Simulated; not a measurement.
The parent structure is GaP in the zinc blende structure (space group F-43m, No. 216).

```xyz
2
Lattice="0.0000 2.7530 2.7530 2.7530 0.0000 2.7530 2.7530 2.7530 0.0000" Properties=species:S:1:pos:R:3 pbc="T T T"
Ga     0.0000     0.0000     0.0000
P      1.3765     1.3765     1.3765
```

Cartesian axes are those of the cell as printed.

Level of theory: PBE (plane waves to 420 eV, PAW, without spin-orbit coupling).

Modification: uniaxial strain ε_zz = −0.50 %, all other strain components held at zero; the atoms relax in the strained cell.

### Question
Predict the stress tensor and what it implies for the stiffness.

### Answer
Stress of the strained cell less that of the base (GPa, compression positive):
```
   0.27    0.00    0.00
   0.00    0.27    0.00
   0.00    0.00    0.63
```

Then −Δσ_ii/ε with ε = -0.0050 gives relaxed-ion elastic constants: C33 ≈ 126 GPa, C13 ≈ 54 GPa and C23 ≈ 54 GPa.

No phonon test of stability was made.

The program is a code for electronic structure.
